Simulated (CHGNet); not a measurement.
**A15 V3Si (cubic form, which distorts at low temperature)**

The numbers are results of the machine-learned potential CHGNet-r²SCAN (trained on r²SCAN data), not measurements.

Cell (relaxed at this level):

```
CELL_PARAMETERS angstrom
      4.68415     0.00000     0.00000
      0.00000     4.68415     0.00000
      0.00000     0.00000     4.68415
ATOMIC_POSITIONS crystal
  V  0.25000 0.00000 0.50000
  V  0.50000 0.25000 0.00000
  V  0.50000 0.75000 0.00000
  V  0.75000 0.00000 0.50000
  V  0.00000 0.50000 0.75000
  V  0.00000 0.50000 0.25000
  Si 0.50000 0.50000 0.50000
  Si 0.00000 0.00000 0.00000
```

| Property | Result |
|---|---|
| lattice parameter a | 4.684 Å |
| equilibrium volume per atom | 12.85 Å³/atom |

Measured, for comparison: lattice constant a 4.724 Å, equilibrium volume per atom 13.18 Å³/atom (temperature not stated, not corrected to a static lattice; as tabulated in Zeng et al. (2023), arXiv:2309.11055). Computed (rounded) less measured: lattice constant a -0.8 %, equilibrium volume per atom -2.5 %. A static lattice is as a rule a little smaller and stiffer than an uncorrected measurement, which can account for part of this.

A machine-learned potential is trained on density-functional data: it inherits that level's misses and adds fitting errors of its own.
